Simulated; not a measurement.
Consider a (110) superlattice of 2 layers of Ge and 18 of ZnS (both in the zinc blende type), in-plane lattice that of Ge; the cell holds Ge4Zn18S18; the substrate's cell, relaxed on its own mesh, departs from cubic by 0.3 %.

All values below come from PBE (plane waves to 420 eV, PAW). Spin–orbit coupling is left out; PBE gaps are too small against experiment. Its k-point mesh 8×6×1, Fermi–Dirac width 0.01 eV.

Task: Predict its period and gap.

Result: 
* **period**: 37.67 Å
* **in-plane lattice vector**: 4.078 Å
* **strain of bulk ZnS held on this lattice, in plane and along the normal**: +5.93 and +5.64 %, then -3.21 %
* **PBE gap of the superlattice over the mesh and listed points off it**: 0.28 eV
